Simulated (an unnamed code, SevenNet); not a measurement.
For CaAlSiH (P3m1, No. 156; start mp-568177), the machine-learned potential SevenNet-l3i5 (trained on PBE and PBE+U data) gives:

| Quantity | Result |
|---|---|
| equilibrium lattice constant a | 4.150 Å |
| c axis length | 4.706 Å |

**Question.** What does PBEsol in the unnamed code (PAW) give for the same quantities?

**Answer.** 
- lattice constant a: 4.123 Å (shrinks by 0.7 %)
- lattice parameter c: 4.551 Å (shrinks by 3.3 %)

Changes are worked out from the printed values.

Unless a cell is named, each level is at its own relaxed cell (SevenNet-l3i5 17.55, PBEsol 16.75 Å³/atom).

Caveats: the relaxation could not lower the start's symmetry, so the cell can be a saddle point above a distorted one (SevenNet-l3i5, PBEsol). The unnamed code's density-functional and Hartree–Fock values are scalar-relativistic unless marked +SOC, with PAW data made under PBE.

A start named mp-… is a Materials Project structure, which can be a computed phase never made.

The unnamed code is an electronic-structure program.
